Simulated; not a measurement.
```
CELL_PARAMETERS angstrom
      3.09414     0.00000     0.00000
     -1.54707     2.67960     0.00000
      0.00000     0.00000    10.12927
ATOMIC_POSITIONS crystal
  Si 0.00000 0.00000 0.99991
  C  0.00000 0.00000 0.18795
  Si 0.66667 0.33333 0.24986
  C  0.66667 0.33333 0.43728
  Si 0.33333 0.66667 0.49991
  C  0.33333 0.66667 0.68795
  Si 0.66667 0.33333 0.74986
  C  0.66667 0.33333 0.93728
```

The numbers are results of PBE (plane waves to 420 eV, PAW), not measurements. Scalar-relativistic, without spin–orbit coupling; PBE gaps are too small against experiment. Its k-point mesh 9×9×3, Fermi–Dirac width 0.01 eV.

Q: Which polytype is this, and how does it compare with the cubic form?

A: SiC 4H (hchc), stacking ACBC, hexagonality 50 %, space group P6_3mc; -0.7 meV/atom against 3C, layer spacing over a = 0.8184 (ideal 0.8165), PBE gap 2.22 eV.
